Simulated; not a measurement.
Adsorption energy and surface dipole of O on the 1x1 (110) surface of bcc W, one in a 2x2 cell, started at the site 'hollow W-W-W', worked from the runs' numbers; total energies count from the potentials' own zero.

Computed with PBE (plane waves to 420 eV, PAW).

Set-up: 17 atoms, 6.6 Å thick at the start under the adsorbate (thin: gaps and levels are the slab's own); mesh 6x6x1; 0.1 eV smearing; dipole correction on; 8 atoms held, the rest relaxed; held to the start's symmetry, so lower structures may exist; no spin, no spin-orbit, no U, no dispersion correction. At the end it is bonded to 3 W. In PBE it is, or lies within 0.03 eV of, the lowest of the starts that converged.

```tsv
quantity	value
slab with the adsorbate	-166714.626 eV
clean slab, same cell and mesh	-166145.498 eV
reference, ½ O2(g)	-564.968 eV
area of the cell	28.68 Å²
change of the step from the bottom to the top vacuum level	-0.057 eV
```

**Question.** What is the adsorption energy against this reference?

**Answer.** E(slab + adsorbate) − E(slab) − E(reference) = -4.16 eV, so in this state the adsorbate is more stable than in the reference, at a coverage of 3.49 a nm².
